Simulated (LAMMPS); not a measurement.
Atomistic model of a symmetric tilt boundary about [1-10] in Al (fcc), boundary plane (114) of one grain on (-1-14) of the other.

Method: classical force field (static), pair style meam, file library.meam (library.meam-Al) (LAMMPS).

```yaml
boundary energy (lowest found): 0.253 J/m²
excess_volume: -0.01 Å
"Σ": 9
rotation_about_the_axis: 38.94 °
disorientation (full cubic symmetry): 38.94 °
largest_excess_energy_of_an_atom: 0.083 eV
lattice constant at 0 K: 4.050 Å
cost: around 3 core-minutes (rough)
```

Potential: file library.meam of the LAMMPS distribution; its header cites Baskes, Phys Rev B, 46, 2727-2742 (1992).

Caution: the potential MEAM library.meam-Al is a first-neighbour MEAM set with a 4 Å cutoff, used here without a parameter file and away from the static properties it was fitted to. Caution: the lowest energy was reached by 1 of 62 starts, so a lower structure may have been missed.
